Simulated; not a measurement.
**Thermal expansion of SiC (zinc blende, F-43m)**

Method: the quasi-harmonic free energy, LDA; phonon mesh 7×7×7, k mesh 14×14×14. Another polymorph of this substance is known too; which is more stable was not tested here. Dynamical quadrupoles are not included, which affects long acoustic waves in this non-centrosymmetric crystal. The pressure is 30 GPa. The structure is held there; whether it is the stable one at that pressure was not tested.

```tsv
T (K)	α_L (10⁻⁶/K)	C_P (J/mol/K)	bulk modulus B_T (GPa)	γ
50	0.0	0.5	334	0.08
100	0.0	4.1	334	0.11
150	0.2	9.4	334	0.21
200	0.4	14.7	334	0.33
250	0.8	19.7	333	0.44
300	1.1	24.3	333	0.52
350	1.5	28.3	333	0.58
400	1.8	31.6	332	0.62
450	2.0	34.4	332	0.65
500	2.3	36.6	331	0.68
550	2.4	38.5	330	0.70
600	2.6	40.0	330	0.71
650	2.7	41.3	329	0.72
700	2.8	42.3	329	0.73
750	2.9	43.2	328	0.74
800	3.0	44.0	327	0.74
850	3.1	44.7	327	0.75
900	3.1	45.2	326	0.75
950	3.2	45.7	325	0.76
1000	3.2	46.2	325	0.76
```

```yaml
conventional lattice constants at 300 K: a = 4.187 Å
entropy at 300 K: 15.3 J/(mol K)
adiabatic bulk modulus at 300 K: 333 GPa
bulk_modulus_without_vibrations: 338 GPa
zero_point_volume_expansion: 0.63 %
```

Zero-point expansion is included. Terms beyond the volume dependence of harmonic modes are not.

Whether this phase is the stable one at each condition was not tested.
